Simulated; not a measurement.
Consider this model of amorphous C54N6H8.

```xyz
68
Lattice="9.0410 0.0000 0.0000 0.0000 9.0410 0.0000 0.0000 0.0000 9.0410" Properties=species:S:1:pos:R:3 pbc="T T T"
C      4.5202     8.5768     8.0373
C      3.2154     5.8230     0.9161
C      0.0050     6.1525     5.7779
C      4.6696     7.1229     7.7669
C      5.9669     5.1324     8.0561
C      1.0307     4.4447     7.2831
C      4.3860     2.7678     8.8792
C      0.9885     5.2443     6.0661
C      3.4971     1.5999     4.5410
C      3.5565     6.1105     7.4557
C      0.1093     8.0540     4.4453
C      8.8323     6.5765     2.1611
C      0.8763     1.6583     3.9294
C      0.8156     3.1212     7.3479
C      3.5014     4.8389     3.1300
C      4.0983     7.6304     2.3258
C      7.1756     1.6973     6.3386
C      0.7218     8.5071     3.2259
C      8.2022     7.1242     6.4101
C      1.5885     0.6297     3.3858
C      1.5259     5.0779     8.4752
C      4.0500     8.8753     3.0356
C      2.8077     5.6831     8.5356
C      6.7719     8.6659     7.1568
C      0.7037     7.6694     2.0870
C      5.9343     1.7299     7.1873
C      8.2498     6.1892     3.4608
C      0.6700     5.2511     0.4337
C      5.9591     6.5232     7.6852
C      3.6421     4.7075     1.6001
C      5.3306     2.8741     7.6886
C      3.4249     5.5690     6.0430
C      5.7577     5.8551     3.1794
C      3.6466     1.6282     8.9340
C      8.4871     8.4038     5.6790
C      2.0682     8.8567     0.1718
C      7.0441     5.5161     3.7621
C      3.4099     0.3019     8.6683
C      2.3044     4.8244     3.9145
C      2.2438     5.2271     5.2810
C      5.4360     6.9990     2.4800
C      4.6062     5.2362     3.8444
C      7.6493     0.3568     6.3109
C      8.0562     2.6863     5.8019
C      3.0329     0.6392     3.5486
C      0.4590     2.5155     6.0830
C      5.6553     0.3236     7.5957
C      1.3882     2.2396     5.1181
C      4.6037     5.2695     5.2921
C      5.7741     4.6663     5.7801
C      6.9090     4.6011     4.9207
C      7.0770     7.3032     7.2607
C      1.8838     7.9198     1.1431
C      3.0629     7.1024     1.5569
N      5.7799     4.1769     7.1764
N      8.9900     5.4505     1.3801
N      7.9150     3.7567     5.0627
N      2.7478     2.2540     5.3770
N      0.0959     6.6233     4.4521
N      4.5224     3.7597     0.8707
H      0.9304     2.5843     8.2920
H      8.8457     1.7006     3.7474
H      1.2172     0.4388     8.9230
H      6.2679     7.6636     2.2220
H      5.0396     0.1608     3.3722
H      5.3084     4.3762     0.5046
H      4.5822     1.6812     4.6820
H      1.3701     4.5009     3.4599
```

Calculation: PBE, scalar-relativistic without spin-orbit coupling (plane waves to 420 eV, PAW).

It comes from a melt-quench run on a machine-learned potential (CHGNet), relaxed afterwards by DFT. N atoms were pushed apart under 1.9 Å during the dynamics, to hinder bonds among them. The hot cell started wider than the set density and was brought back towards it in steps. It is the lowest in DFT energy of 2 quenches. It is a model cell: composition and starting density were chosen by hand, and all elements were melted together. No dispersion term was used. Its density started from a set value of 1.80 and ended at 1.66 g/cm³. Cooling (nominally 820 K/ps over its main leg) ran many orders faster than in experiment, which tends to leave more defects and strain. One small periodic cell is one sample of the glass; other quenches scatter about these values. The volume was free in the relaxation, at fixed shape. Stress components on the final sampling reach 3.3 GPa. On a 2×2×2 Γ-centred mesh force components of up to 0.37 eV/Å stay, since the relaxation ran on one k-point at (1/4, 1/4, 1/4).

Cut-offs for bonds: C-C 1.78 Å, C-N 1.68 Å, C-H 1.30 Å, N-N 1.70 Å, N-H 1.30 Å, H-H 0.90 Å. Two cations that share two anions don't count as bonded, nor two that share one unless they lie closer than C-C 1.63 Å.

Task: Give the coordination numbers, mean bond lengths and angles.

Result: 
```json
{
  "Mean coordination of C": "2.94 (3 with 2, 51 with 3)",
  "Mean coordination of N": "2.50 (3 with 2, 3 with 3)",
  "Mean coordination of H": "1.00 (8 with 1)",
  "Mean C-C bond": "1.437 Å (spread 0.049 Å, 69 counted)",
  "Mean C-N bond": "1.380 Å (spread 0.078 Å, 14 counted)",
  "Mean C-H bond": "1.093 Å (spread 0.003 Å, 7 counted)",
  "Bond angle at C": "mean 120.1°, spread 10.1°",
  "Bond angle at N": "mean 118.4°, spread 11.0°"
}
```

Task: Which atoms depart from the most common coordination of their element?

Result: C5 has 2 (N55 1.31 Å, C29 1.44 Å); C28 has 2 (N56 1.21 Å, C21 1.33 Å); C34 has 2 (C7 1.36 Å, C38 1.37 Å); N56 has 2 (C28 1.21 Å, C12 1.38 Å); N57 has 2 (C44 1.31 Å, C51 1.32 Å); N58 has 2 (C9 1.30 Å, C48 1.38 Å).
